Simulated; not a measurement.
**3 layers of MoTe2, started at parallel, shifted by (1/3,2/3) (MoTe2 trigonal-prismatic (1H); facing atoms over hollows or bridges)**

Values marked by level come from PBE+D3(BJ) (plane waves to 420 eV, PAW); PBE+D3(BJ) with spin-orbit coupling (plane waves to 420 eV, PAW). Geometries and values that name no level are of the first. Values not marked SOC have no spin–orbit coupling; the runs are not spin-polarised. Its k-point mesh 9×9×1, Fermi–Dirac width 0.01 eV. A dipole correction is on.

- gap between facing atomic planes = 3.24, 3.24 Å
- step of the vacuum level across the stack (top less bottom) = -0.16 eV
- PBE gap over the mesh and listed points off it = 0.79 eV, indirect (lowest direct gap 1.03 eV)
- valence and conduction edges under the vacuum level of the lower face = 4.71 and 3.91 eV
- PBE+SOC gap at the same geometry = 0.76 eV

```
CELL_PARAMETERS angstrom
      3.50361     0.00000     0.00000
     -1.75181     3.03422     0.00000
      0.00000     0.00000    35.06000
ATOMIC_POSITIONS crystal
  Te 0.66667 0.33333 0.25237
  Mo 0.33333 0.66667 0.30420
  Te 0.66667 0.33333 0.35591
  Te 0.00000 0.00000 0.44826
  Mo 0.66667 0.33333 0.50007
  Te 0.00000 0.00000 0.55169
  Te 0.33333 0.66667 0.64403
  Mo 0.00000 0.00000 0.69585
  Te 0.33333 0.66667 0.74760
```
